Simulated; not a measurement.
Base system: InSb in the zinc blende structure (space group F-43m, No. 216; a = 6.556 Å). Axes: x, y, z lie along the cube axes.

Structures relaxed with r2SCAN (PAW; 500 eV plane waves; no spin-orbit coupling).

Base:

Simulated powder pattern, Mo Kα, λ = 0.71073 Å (kinematic, ideal powder, no thermal factors, no anomalous dispersion; the 10 strongest lines at most, above 2 %, up to 2θ = 40°):

```json
[
 {"2θ (°)": "10.77", "I/Imax (%)": "100", "hkl": "(111)"},
 {"2θ (°)": "17.64", "I/Imax (%)": "86", "hkl": "(220)"},
 {"2θ (°)": "20.71", "I/Imax (%)": "56", "hkl": "(311)"},
 {"2θ (°)": "25.04", "I/Imax (%)": "16", "hkl": "(400)"},
 {"2θ (°)": "27.33", "I/Imax (%)": "25", "hkl": "(331)"},
 {"2θ (°)": "30.80", "I/Imax (%)": "34", "hkl": "(422)"},
 {"2θ (°)": "32.72", "I/Imax (%)": "18", "hkl": "(511)"},
 {"2θ (°)": "35.71", "I/Imax (%)": "10", "hkl": "(440)"},
 {"2θ (°)": "37.41", "I/Imax (%)": "18", "hkl": "(531)"}
]
```

Modification: biaxial strain −3.00 %, plane normal [001], relaxed out of plane (Cartesian); in-plane vectors clamped, the third vector and the atoms free.

### Question
Where do the lines fall after the change?

### Answer

Simulated powder pattern, Mo Kα, λ = 0.71073 Å (kinematic, ideal powder, no thermal factors, no anomalous dispersion; the 10 strongest lines at most, above 2 %, up to 2θ = 40°):

```csv
2θ (°),d (Å),I/Imax (%),parent cubic line
10.89,3.744,100,(111)
17.65,2.316,59,(220)
18.19,2.248,27,(220)
20.32,2.015,20,(311)
21.25,1.928,35,(311)
25.83,1.590,10.0,(400)
27.40,1.500,17,(331)
30.50,1.351,12,(422)
31.46,1.311,22,(422)
33.68,1.226,8.6,(511)
```

Each index names the line of the cubic base from which the strained line comes, not its own orientation: the strain splits lines that coincide in the cubic crystal, so a parent can appear twice. The space group is now I-4m2 (No. 119).

No phonon test of stability was made. All final runs are without spin polarisation.
